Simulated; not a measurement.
Consider the following.

```xyz
4
Lattice="3.2373 0.0000 0.0000 -1.6187 2.8036 0.0000 0.0000 0.0000 5.2221" Properties=species:S:1:pos:R:3 pbc="T T T"
Zn     1.6187     0.9345     2.6141
Zn     0.0000     1.8691     0.0031
O      1.6187     0.9345     4.5940
O      0.0000     1.8691     1.9829
```

Space group of this cell: P6_3mc, wurtzite. The cell is taken as given; by r2SCAN its mean pressure is -0.5 GPa.

The current runs along the normal of the first two printed vectors, the (001) plane. All runs by the program, plane waves and PAW, without spin-orbit coupling; the base is r2SCAN.

```json
[
 {"run": "base", "mean pressure (GPa)": "-0.5", "gap (eV)": "1.23", "mid-gap κ (1/Å)": "0.131"},
 {"run": "all lengths scaled by 0.98", "mean pressure (GPa)": "9.7", "gap (eV)": "1.32", "mid-gap κ (1/Å)": "0.141"},
 {"run": "all lengths scaled by 1.02", "mean pressure (GPa)": "-8.2", "gap (eV)": "1.14", "mid-gap κ (1/Å)": "0.120"},
 {"run": "lda in place of r2scan", "mean pressure (GPa)": "-6.5", "gap (eV)": "?", "mid-gap κ (1/Å)": "?"},
 {"run": "lengths across the current scaled by 0.98, ions clamped", "mean pressure (GPa)": "6.1", "gap (eV)": "1.26", "mid-gap κ (1/Å)": "0.136"},
 {"run": "lengths across the current scaled by 1.02, ions clamped", "mean pressure (GPa)": "-5.8", "gap (eV)": "?", "mid-gap κ (1/Å)": "0.124"},
 {"run": "lengths along the current scaled by 0.97, ions clamped", "mean pressure (GPa)": "4.5", "gap (eV)": "1.32", "mid-gap κ (1/Å)": "0.137"},
 {"run": "lengths along the current scaled by 1.03, ions clamped", "mean pressure (GPa)": "-4.4", "gap (eV)": "1.14", "mid-gap κ (1/Å)": "0.124"},
 {"run": "pbesol in place of r2scan", "mean pressure (GPa)": "-0.9", "gap (eV)": "?", "mid-gap κ (1/Å)": "?"}
]
```

Q: Some entries are withheld; supply them.

A: 
- lda in place of r2scan, gap (eV): 0.73
- lda in place of r2scan, mid-gap κ (1/Å): 0.087
- lengths across the current scaled by 1.02, ions clamped, gap (eV): 1.20
- pbesol in place of r2scan, gap (eV): 0.70
- pbesol in place of r2scan, mid-gap κ (1/Å): 0.084
